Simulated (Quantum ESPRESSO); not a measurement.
Input and output of a self-consistent single point for NiS (P6_3/mmc, 4 atoms in the cell) (Quantum ESPRESSO)

Computed with LDA (PZ), PSlibrary PAW (LDA) pseudopotentials (plane waves; Quantum ESPRESSO).

Input:

```fortran
&CONTROL
  calculation = 'scf'
  prefix = 'NiS'
  outdir = './tmp'
  pseudo_dir = './'
  tprnfor = .true.
  tstress = .true.
/
&SYSTEM
  ibrav = 0
  nat = 4
  ntyp = 2
  ecutwfc = 50
  ecutrho = 300
  occupations = 'smearing'
  smearing = 'gauss'
  degauss = 0.0099958
/
&ELECTRONS
  conv_thr = 1.0d-10
/
ATOMIC_SPECIES
Ni    58.6934  Ni.pz-n-kjpaw_psl.1.0.0.UPF
S     32.0600  S.pz-n-kjpaw_psl.1.0.0.UPF
CELL_PARAMETERS {bohr}
   6.4981449964     0.0000000000     0.0000000000
  -3.2490724982     5.6275586444     0.0000000000
   0.0000000000     0.0000000000     9.7917859901
ATOMIC_POSITIONS {crystal}
Ni    0.0000000000    0.0000000000    0.5000000000
Ni    0.0000000000    0.0000000000    0.0000000000
S     0.3333333333    0.6666666667    0.7500000000
S     0.6666666667    0.3333333333    0.2500000000
K_POINTS {automatic}
8 8 5  0 0 0
```

Output, abridged:

```
     file Ni.pz-n-kjpaw_psl.1.0.0.UPF: wavefunction(s)  4S 3D renormalized
     file S.pz-n-kjpaw_psl.1.0.0.UPF: wavefunction(s)  3S 3P renormalized
     Message from routine setup:
     using ibrav=0 with symmetry is DISCOURAGED, use correct ibrav instead
     G-vector sticks info
     --------------------
     sticks:   dense  smooth     PW     G-vecs:    dense   smooth      PW
     Sum         859     583    163                31379    17235    2767

     bravais-lattice index     =            0
     lattice parameter (alat)  =       6.4981  a.u.
     unit-cell volume          =     358.0728 (a.u.)^3
     number of atoms/cell      =            4
     number of atomic types    =            2
     number of electrons       =        32.00
     number of Kohn-Sham states=           20
     kinetic-energy cutoff     =      50.0000  Ry
     charge density cutoff     =     300.0000  Ry
     scf convergence threshold =      1.0E-10
     mixing beta               =       0.7000
     number of iterations used =            8  plain     mixing
     Exchange-correlation= SLA  PZ   NOGX NOGC
                           (   1   1   0   0   0   0   0)

     crystal axes: (cart. coord. in units of alat)
               a(1) = (   1.000000   0.000000   0.000000 )
               a(2) = (  -0.500000   0.866025   0.000000 )
               a(3) = (   0.000000   0.000000   1.506859 )

     reciprocal axes: (cart. coord. in units 2 pi/alat)
               b(1) = (  1.000000  0.577350 -0.000000 )
               b(2) = (  0.000000  1.154701  0.000000 )
               b(3) = (  0.000000 -0.000000  0.663632 )

     ./Ni.pz-n-kjpaw_psl.1.0.0.UPF
     Pseudo is Projector augmented-wave + core cor, Zval = 10.0
     Shape of augmentation charge: PSQ
     Using radial grid of 1195 points,  6 beta functions with:
     Q(r) pseudized with 0 coefficients

     ./S.pz-n-kjpaw_psl.1.0.0.UPF
     Pseudo is Projector augmented-wave + core cor, Zval =  6.0
     Shape of augmentation charge: PSQ
     Using radial grid of 1151 points,  6 beta functions with:
     Q(r) pseudized with 0 coefficients

     atomic species   valence    mass     pseudopotential
     Ni               10.00    58.69340     Ni( 1.00)
     S                 6.00    32.06000     S ( 1.00)

     24 Sym. Ops., with inversion, found (12 have fractional translation)

   Cartesian axes

     site n.     atom                  positions (alat units)
         1        Ni     tau(   1) = (   0.0000000   0.0000000   0.7534293  )
         2        Ni     tau(   2) = (   0.0000000   0.0000000   0.0000000  )
         3        S      tau(   3) = (  -0.0000000   0.5773503   1.1301440  )
         4        S      tau(   4) = (   0.5000000   0.2886751   0.3767147  )

     number of k points=    30  Gaussian smearing, width (Ry)=  0.0100
                       cart. coord. in units 2pi/alat
        k(    1) = (   0.0000000   0.0000000   0.0000000), wk =   0.0062500
        k(    2) = (   0.0000000   0.0000000   0.1327265), wk =   0.0125000
        k(    3) = (   0.0000000   0.0000000   0.2654529), wk =   0.0125000
   [... 27 lines left out ...]

     Dense  grid:    31379 G-vectors     FFT dimensions: (  36,  36,  54)

     Smooth grid:    17235 G-vectors     FFT dimensions: (  30,  30,  48)

     Initial potential from superposition of free atoms

     starting charge      31.9996, renormalised to      32.0000

     Self-consistent Calculation

     iteration #  1     ecut=    50.00 Ry     beta= 0.70
     Davidson diagonalization with overlap
     ethr =  1.00E-02,  avg # of iterations =  3.5

     total energy              =    -488.71548286 Ry
     estimated scf accuracy    <       0.82040830 Ry

     iteration #  2     ecut=    50.00 Ry     beta= 0.70
     Davidson diagonalization with overlap
     ethr =  2.56E-03,  avg # of iterations =  5.6

     total energy              =    -487.54799867 Ry
     estimated scf accuracy    <      15.82227976 Ry

     iteration #  3     ecut=    50.00 Ry     beta= 0.70
     Davidson diagonalization with overlap
     ethr =  2.56E-03,  avg # of iterations =  4.5

     total energy              =    -489.33290658 Ry
     estimated scf accuracy    <       0.01426836 Ry

   [... 7 blocks of this kind left out ...]

     iteration # 11     ecut=    50.00 Ry     beta= 0.70
     Davidson diagonalization with overlap
     ethr =  1.04E-11,  avg # of iterations =  5.9

     total energy              =    -489.35249031 Ry
     estimated scf accuracy    <          5.9E-09 Ry

     iteration # 12     ecut=    50.00 Ry     beta= 0.70
     Davidson diagonalization with overlap
     ethr =  1.04E-11,  avg # of iterations =  1.7

     End of self-consistent calculation

          k = 0.0000 0.0000 0.0000 (  2177 PWs)   bands (ev):

    -4.6283  -2.0991   3.4223   6.2665   6.2665   7.9488   8.6880   8.6880
     8.8834   8.8834   9.6084   9.6084   9.8256   9.8256  10.5737  11.0065
    12.8326  12.8326  14.6052  15.5859

          k = 0.0000 0.0000 0.1327 (  2158 PWs)   bands (ev):

    -4.4621  -2.4829   4.0470   6.4006   6.4006   7.9112   8.2329   8.2329
     8.7714   8.7714   9.5592   9.5592   9.9433  10.4830  10.4830  10.6741
    12.6813  12.6813  15.0237  16.1970

   [... 28 blocks of this kind left out ...]

     the Fermi energy is    11.2542 ev

!    total energy              =    -489.35249032 Ry
     estimated scf accuracy    <          2.1E-11 Ry
     smearing contrib. (-TS)   =      -0.00152073 Ry
     internal energy E=F+TS    =    -489.35096958 Ry

     The total energy is F=E-TS. E is the sum of the following terms:
     one-electron contribution =     -37.33424261 Ry
     hartree contribution      =      55.75863537 Ry
     xc contribution           =     -92.34611075 Ry
     ewald contribution        =    -166.50618325 Ry
     one-center paw contrib.   =    -248.92306833 Ry

     convergence has been achieved in  12 iterations

     Forces acting on atoms (cartesian axes, Ry/au):

     atom    1 type  1   force =    -0.00000000   -0.00000000    0.00000000
   [... zero for the other atoms too ...]

     Total force =     0.000000     Total SCF correction =     0.000000

          total   stress  (Ry/bohr**3)                   (kbar)     P=     -101.39
  -0.00065154   0.00000000   0.00000000          -95.85        0.00        0.00
   0.00000000  -0.00065154  -0.00000000            0.00      -95.85       -0.00
   0.00000000   0.00000000  -0.00076454            0.00        0.00     -112.47

   JOB DONE.
```

The run converged in 12 iterations.

The starting cell comes from a database of computed structures (which also holds hypothetical and non-ambient phases and stackings), without a prior relaxation at this level. Spin polarisation is off, so a magnetic state, if there is one, cannot be reached. With a pressure of about -10 GPa the cell is away from its equilibrium volume at this level.

Cost on one core of a shared machine: roughly 40 s.
